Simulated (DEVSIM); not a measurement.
Structure: TiN/SiO2/p-GaAs capacitor, at 300 K.

| layer (left to right) | material | thickness (nm) | Na (cm⁻³) |
|---|---|---|---|
| 1 | SiO2 | 5.90 | - |
| 2 | GaAs | 15000 | 1.9e15 |

Metal gate on the left, work function 4.7 eV. Fixed charge at the semiconductor interface -1.6e11 cm⁻² (in units of +e); no interface traps.

This is a model device: material constants are rounded textbook-type values typed into the input, and sizes, dopings and lifetimes were drawn at random. Values at 300 K.

| parameter | SiO2 | GaAs |
|---|---|---|
| gap (eV) | 9 | 1.424 |
| affinity (eV) | 0.9 | 4.07 |
| permittivity | 3.9 | 12.9 |
| Nc (cm⁻³) | - | 4.7e17 |
| Nv (cm⁻³) | - | 9e18 |

Model (solved in DEVSIM): 1D Poisson equation in equilibrium, Boltzmann statistics, complete ionisation; no quantum confinement or tunnelling. Metal contacts follow the ideal Schottky-Mott rule: no Fermi-level pinning, no interface dipoles.

The SiO2 thickness was swept, all else fixed.

| SiO2 thickness (μm) | threshold voltage (band bending 2φF) (V) | capacitance of the dielectric stack (μF/cm²) | minimum of the low-frequency capacitance (μF/cm²) | flat-band voltage (V) |
|---|---|---|---|---|
| 0.0024 | 0.52 | 1.44 | 0.0138 | -0.56 |
| 0.0032 | 0.54 | 1.08 | 0.0138 | -0.55 |
| 0.0041 | 0.55 | 0.842 | 0.0138 | -0.54 |
| 0.005 | 0.56 | 0.691 | 0.0138 | -0.54 |
| 0.0059 | 0.58 | 0.585 | 0.0138 | -0.53 |
| 0.0071 | 0.60 | 0.486 | 0.0136 | -0.52 |

From the first row to the last the threshold voltage (band bending 2φF) goes from 0.52 to 0.60. From the first row to the last the capacitance of the dielectric stack goes from 1.44 to 0.486.
